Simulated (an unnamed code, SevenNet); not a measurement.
# GaSe (P-6m2, No. 187): properties by level of theory

```json
[
 {"level (code)": "SevenNet-l3i5 (SevenNet)", "lattice constant a (Å)": "?", "lattice parameter c (Å)": "17.392"},
 {"level (code)": "PBE (unnamed code)", "lattice constant a (Å)": "?", "lattice parameter c (Å)": "18.153"},
 {"level (code)": "PBE-D4 (unnamed code)", "lattice constant a (Å)": "3.762", "lattice parameter c (Å)": "15.707"},
 {"level (code)": "r²SCAN-D4 (unnamed code)", "lattice constant a (Å)": "3.757", "lattice parameter c (Å)": "?"},
 {"level (code)": "r²SCAN+rVV10 (unnamed code)", "lattice constant a (Å)": "3.755", "lattice parameter c (Å)": "?"}
]
```

Task: What belongs in the gaps?

Result: 
- SevenNet-l3i5 (SevenNet), lattice constant a (Å): 3.820
- PBE (unnamed code), lattice constant a (Å): 3.815
- r²SCAN-D4 (unnamed code), lattice parameter c (Å): 16.111
- r²SCAN+rVV10 (unnamed code), lattice parameter c (Å): 16.067

The unnamed code's density-functional and Hartree–Fock values are scalar-relativistic unless marked +SOC, with PAW data made under PBE.

Static lattice: no zero-point or thermal effects.
